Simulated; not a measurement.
Effect of two layers a cell, second turned by 180° and shifted by a/√3 the other way, start P6_3/mmc on MoS2

Take MoS2 in the 2H-MoS2 type structure (space group P6_3/mmc, No. 194; a = 3.149 Å, c = 12.091 Å; layered, stacked along the Cartesian z axis) as the base.

The change: the layers are restacked so that Mo sits directly above Mo and the S atoms of neighbouring layers are staggered, where the base has Mo above S (two layers a cell, second turned by 180° and shifted by a/√3 the other way, start P6_3/mmc; a/√3 is a third of the long diagonal of a hexagonal layer's cell, and shifts in brackets are in units of the in-plane vectors) and relaxed.

Level of theory: PBE-D3(BJ), PAW, cutoff 420 eV, without spin-orbit coupling, earlier PAW set. k-mesh 12×12×3 (Γ-centred); smearing 0.05 eV (Fermi–Dirac).

* **Density**: 5.09 g/cm³ (base 5.12 g/cm³)
* **Lattice parameter a**: 3.156 Å (base 3.149 Å)
* **c/a ratio**: 3.840 (base 3.839)
* **Shortest interatomic distance**: 2.400 Å (base 2.400 Å)
* **Energy relative to the base (σ→0)**: +6 meV/atom
* **Band gap**: 0.82 eV (base 0.78 eV)
* **Width of the top valence band**: 1.61 eV (base 1.69 eV)

Cost of the whole job for the changed cell (relaxation, final SCF and bands): very roughly 30 core-seconds.

Gaps are read on the SCF mesh and a high-symmetry path. No phonon test of stability was made.
